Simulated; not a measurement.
# Band gap of AlBiO₃ (Pm-3m, No. 221; start mp-23080) at several levels of theory

No measured value is used here.

```tsv
level (code)	value (eV)
LDA	1.52
PBEsol	1.54
PBEsol+SOC	1.14 (indirect)
HSE06	2.82
HSE06+SOC	2.33 (indirect)
PBE0	3.52
G0W0@PBEsol	2.69 ± 0.005
G0W0@PBEsol+SOC	2.29 ± 0.005
```

Computed values are for a static lattice. Levels without +SOC have no spin–orbit coupling; where heavier elements are present it shifts gaps, mostly down, and can invert bands.  The ± on the G0W0 gaps covers only the basis extrapolation and the last step in k mesh; their full uncertainty is much larger. G0W0@PBEsol, G0W0@PBEsol+SOC: filled d or f shells below the valence bands can shift G0W0 gaps through exchange with them, which wasn't tested here. The G0W0@PBEsol+SOC value is the G0W0 gap without spin–orbit coupling plus the spin–orbit shift of the PBEsol gap. Values are at the PBEsol cell. Cutoffs and k meshes differ between the levels. The program's density-functional and Hartree–Fock values are scalar-relativistic unless marked +SOC, with PAW data made under PBE.

The cell is an ideal cubic perovskite held by symmetry, from a Materials Project structure. BiAlO₃ as made at high pressure is rhombohedral (R3c), so these gaps aren't those of the real material.

The program is a code for electronic structure.
